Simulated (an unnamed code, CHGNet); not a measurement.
# Zr (hcp), prismatic {10-10} plane, cut in the gap of 1.87 Å, slip along 1/3<11-20>

One fault in a tilted periodic cell of 12 layers (16.788 Å high, held); atoms relax along the normal alone, which with the held height raises the peaks somewhat. Slip vector 3.231 Å long. Levels: PBE (unnamed code, plane waves, PAW) and the machine-learned potential CHGNet 0.3.0.

No spin-orbit coupling.

```json
[
 {"fraction of slip": "0.000", "CHGNet γ (mJ/m²)": "0", "PBE γ (mJ/m²)": "0"},
 {"fraction of slip": "0.083", "CHGNet γ (mJ/m²)": "11", "PBE γ (mJ/m²)": "?"},
 {"fraction of slip": "0.167", "CHGNet γ (mJ/m²)": "36", "PBE γ (mJ/m²)": "?"},
 {"fraction of slip": "0.250", "CHGNet γ (mJ/m²)": "70", "PBE γ (mJ/m²)": "179"},
 {"fraction of slip": "0.333", "CHGNet γ (mJ/m²)": "104", "PBE γ (mJ/m²)": "221"},
 {"fraction of slip": "0.417", "CHGNet γ (mJ/m²)": "132", "PBE γ (mJ/m²)": "222"},
 {"fraction of slip": "0.500", "CHGNet γ (mJ/m²)": "142", "PBE γ (mJ/m²)": "211"},
 {"fraction of slip": "0.583", "CHGNet γ (mJ/m²)": "132", "PBE γ (mJ/m²)": "222"},
 {"fraction of slip": "0.667", "CHGNet γ (mJ/m²)": "104", "PBE γ (mJ/m²)": "222"},
 {"fraction of slip": "0.750", "CHGNet γ (mJ/m²)": "70", "PBE γ (mJ/m²)": "179"},
 {"fraction of slip": "0.833", "CHGNet γ (mJ/m²)": "36", "PBE γ (mJ/m²)": "?"},
 {"fraction of slip": "0.917", "CHGNet γ (mJ/m²)": "11", "PBE γ (mJ/m²)": "?"}
]
```

Question: What belongs in the gaps?

Answer: 
- 0.083, PBE γ (mJ/m²): 37
- 0.167, PBE γ (mJ/m²): 109
- 0.833, PBE γ (mJ/m²): 109
- 0.917, PBE γ (mJ/m²): 37

At the PBE peak CHGNet gives 59 % of the PBE energy.
